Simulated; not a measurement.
Reference: CdS (F-43m), PBEsol, rigid bands (plane waves, PAW, scalar-relativistic); axes and stresses refer to this cell.

```yaml
crystal:
  lattice:
    - [0.00000, 2.91216, 2.91216]
    - [2.91216, 0.00000, 2.91216]
    - [2.91216, 2.91216, 0.00000]
  atoms:
    - { symbol: Cd, position: [0.00000, 0.00000, 0.00000] }
    - { symbol: S, position: [0.25000, 0.25000, 0.25000] }
```

electron conductivity mass: 0.127 mₑ
band gap: 1.01 eV
hole conductivity mass: 0.83 mₑ

Question: Change: spin-orbit coupling switched on. What happens to electron conductivity mass, band gap, hole conductivity mass?

Answer: electron conductivity mass moves little, to 0.127 mₑ; band gap moves little, to 1.00 eV; hole conductivity mass increases to 0.93 mₑ.

Masses are for dilute carriers at 300 K, harmonic means over directions unless an axis is named. Spin-orbit coupling is left out unless a row names it. 

CdS (F-43m) is not the form stable at room temperature and pressure; it is a metastable, high-pressure, high- or low-temperature or hypothetical form.
